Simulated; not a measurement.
**Effective masses and thermopower of ZnO (F-43m)**

Input:

```
ZnO
1.0
    0.00000     2.22911     2.22911
    2.22911     0.00000     2.22911
    2.22911     2.22911     0.00000
Zn O
1 1
Direct
  0.00000   0.00000   0.00000
  0.75000   0.75000   0.75000
```

Computed with PBEsol with spin-orbit coupling, rigid bands (plane waves, PAW). Condition of this run: hydrostatic pressure 10 GPa (the target of the relaxation). Cell: cell and atoms relaxed with PBEsol, then loaded as said.

```yaml
band_gap: 0.64 eV
electron conductivity mass (300 K, dilute): 0.152 mₑ
hole conductivity mass (300 K, dilute): 1.74 mₑ
effective density of states N_c (300 K): 1.3e18 cm⁻³
effective density of states N_v (300 K): 6.9e19 cm⁻³
density_of_states_mass_electrons: 0.141 mₑ
density_of_states_mass_holes: 1.95 mₑ
Seebeck coefficient, n-type 1e19 cm⁻³, 300 K: -92 μV/K
best n-type power factor at 300 K for τ = 10 fs (best axis; densities from 1e16 to 1e21 cm⁻³ tried, whether or not they can be reached): 1.40 μW/(cm·K²) at 3e18 cm⁻³
Seebeck coefficient, p-type 1e19 cm⁻³, 300 K: 457 μV/K
```

Rigid bands; masses and Seebeck coefficients take one relaxation time τ for all states and one kind of carrier; polarons and phonon drag are left out.
